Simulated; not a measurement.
**A computed series for hypothetical diamond Be: response to strain**

The parent structure is Be in the diamond structure (space group Fd-3m, No. 227; a = 4.8987 Å; a hypothetical phase, not in the database extracts checked; relaxed with 0.1 eV smearing). Axes: x, y, z lie along the cube axes.

Strains are applied to the cell and any free atomic positions relax.

Levels (PAW): PBE (420 eV, no spin-orbit coupling); PBEsol (420 eV, no SOC).

The base cell above is that of PBE; each level relaxes its own structures.

Notes on the quantities. energy relative to the base: free energy F.

```json
[
 {"case": "isotropic strain −1.10 %", "energy relative to the base, PBE": "+2.2 meV/atom", "energy relative to the base, PBEsol": "+2.3 meV/atom"},
 {"case": "uniaxial strain ε_xx = +3.05 %", "energy relative to the base, PBE": "+0.1 meV/atom", "energy relative to the base, PBEsol": "(withheld)"},
 {"case": "strain tensor (xx, yy, zz, yz, xz, xy) = (−0.27, −0.89, −0.92, +0.51, −0.35, −0.16) %", "energy relative to the base, PBE": "+0.3 meV/atom", "energy relative to the base, PBEsol": "(withheld)"}
]
```

Question: What belongs in the blanks?

Answer: 
- uniaxial strain ε_xx = +3.05 %, energy relative to the base, PBEsol: +0.1 meV/atom
- strain tensor (xx, yy, zz, yz, xz, xy) = (−0.27, −0.89, −0.92, +0.51, −0.35, −0.16) %, energy relative to the base, PBEsol: +0.3 meV/atom

The two levels differ by only about 0.1 meV/atom. They put the cases in the same order.

The uniaxial strain costs far less than the isotropic one, though both change the volume by about the same amount. This points to a cubic cell that is unstable against tetragonal shear and held only by its symmetry, so the small positive energies don't show that the phase is stable. Phonons were not computed.
